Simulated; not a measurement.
Start of a relaxation of (Al,Ga)(P,As) alloy cell Al3Ga5As4P4 (zinc blende start), prepared with a machine-learned potential:

```xyz
16
Lattice="0.0073 5.6020 5.5966 5.6061 0.0041 5.5999 5.6166 5.6158 -0.0064" Properties=species:S:1:pos:R:3 pbc="T T T"
Al     0.0447     0.0538     0.0449
Ga     2.7605     2.7648    -0.0528
Al     2.7092     0.0030     2.8014
Ga     5.6943     2.8196     2.8104
Ga     0.0031     2.7131     2.7903
Ga     2.8106     5.6907     2.7986
Al     2.7615     2.7486     5.6524
Ga     5.6476     5.6399     5.5490
P      1.4185     1.4123     1.3922
As     4.2099     4.2038     1.3790
As     4.2010     1.3899     4.1607
P      7.0147     4.2129     4.2045
As     1.3994     4.1936     4.1914
P      4.2176     7.0073     4.2052
As     4.2126     4.2136     7.0027
P      7.0002     7.0038     6.9952
```

Calculation: PBE (plane waves to 420 eV, PAW). Scalar-relativistic, without spin–orbit coupling. Its k-point mesh 4×4×4, Fermi–Dirac width 0.01 eV.

Held fixed: nothing of the cell; free forces relaxed under 0.03 eV/Å.

Q: What does it relax into, and how much energy is released?

A: The energy falls by 0.087 eV, and the end has space group P1.

```xyz
16
Lattice="0.0017 5.6200 5.6180 5.6199 0.0011 5.6185 5.6213 5.6219 -0.0002" Properties=species:S:1:pos:R:3 pbc="T T T"
Al     0.0277     0.0319     0.0252
Ga     2.7869     2.7862    -0.0304
Al     2.7525    -0.0022     2.8076
Ga     5.6687     2.8131     2.8097
Ga    -0.0039     2.7601     2.8063
Ga     2.8112     5.6681     2.8080
Al     2.7824     2.7744     5.6471
Ga     5.6384     5.6387     5.5893
P      1.4061     1.4030     1.4032
As     4.2192     4.2202     1.3961
As     4.2078     1.3968     4.2116
P      7.0259     4.2161     4.2095
As     1.4058     4.2114     4.2214
P      4.2150     7.0227     4.2097
As     4.2025     4.2133     7.0212
P      7.0236     7.0227     7.0209
```
